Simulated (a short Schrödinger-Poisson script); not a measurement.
Stack: MOS inversion layer, ZrO2 on p-type Si(110), at 400 K.

From the gate side: 12.6 nm ZrO2; 340 nm Si, acceptors 1.6e18 cm⁻³.

The device is made up for the run: typed textbook-type constants, with dimensions and the other settings drawn at random. ZrO2: permittivity 25, conduction-band edge (eV) 1.45, gap (eV) 5.7, electron mass (mₑ) 0.3. Si: permittivity 11.7, conduction-band edge (eV) 0, gap (eV) 1.124, Nv at 300 K (cm⁻³) 3.1e19.

Channel valleys (confinement mass, in-plane density-of-states mass, number): Δ4 0.315, 0.324, 4; Δ2 0.19, 0.417, 2. At the gate the conduction-band edge of layer 1 lies 1.57 eV − eVg above the Fermi level of the channel; the field vanishes at the back. Gaps are held at their typed values at every temperature. Mesh 0.03 nm at interfaces.

From a short Schrödinger-Poisson script (our own, NumPy): 1D Poisson equation in equilibrium, electrons quantum, Hartree (BenDaniel-Duke, 12 states a valley, the channel's in-plane mass for all, wave functions ending at the dielectric), parabolic valleys, classical holes, full ionisation, no traps, pinning or gate leakage.

| Vg (V) | electrons (cm⁻²) | C (μF/cm²) | Δ4 E0 (meV from the Fermi level) | Δ2 E0 (meV from the Fermi level) |
|---|---|---|---|---|
| 0.4 | 5.49e9 | 0.335 | 288.9 | 321.0 |
| 0.5 | 4.49e10 | 0.419 | 216.0 | 249.4 |
| 0.6 | 2.49e11 | 0.726 | 156.5 | 191.1 |
| 0.7 | 7.19e11 | 1.01 | 119.4 | 155.3 |
| 0.8 | 1.36e12 | 1.16 | 96.6 | 134.0 |
| 0.9 | 2.09e12 | 1.24 | 81.1 | 119.8 |
| 1 | 2.87e12 | 1.29 | 69.4 | 109.5 |
| 1.1 | 3.68e12 | 1.33 | 60.0 | 101.6 |
| 1.2 | 4.51e12 | 1.35 | 52.1 | 95.1 |
| 1.3 | 5.35e12 | 1.37 | 45.3 | 89.7 |
| 1.4 | 6.21e12 | 1.39 | 39.3 | 85.1 |
| 1.5 | 7.08e12 | 1.40 | 33.9 | 81.1 |
| 1.6 | 7.95e12 | 1.41 | 29.1 | 77.5 |
| 1.7 | 8.84e12 | 1.42 | 24.5 | 74.3 |
| 1.8 | 9.73e12 | 1.43 | 20.4 | 71.4 |
| 1.9 | 1.06e13 | 1.44 | 16.4 | 68.7 |
| 2 | 1.15e13 | 1.44 | 12.7 | 66.3 |

Gate voltages with under 1e9 electrons/cm² are left out.

Task: At Vg = 2 V the lowest Δ4 subband lies at 12.7 meV from the Fermi level. How many electrons does it hold, and what share of all?

Result: The two-dimensional density of states is g m/(πħ²) = 5.41e11 cm⁻² meV⁻¹ (both spins), kT = 34.5 meV, so n = D kT ln(1 + exp(−E/kT)) = 9.80e12 cm⁻², 0.85 of the 1.15e13 cm⁻² in all.

Task: Compare the slope of the sheet density between 1.8 and 2 V with the geometric capacitance of the layers between gate and channel.

Result: q Δn/ΔV = 1.42 μF/cm²; ε0/Σ(t/ε) = 1.76 μF/cm². The ratio is 0.81: the channel acts as a further capacitance in series.
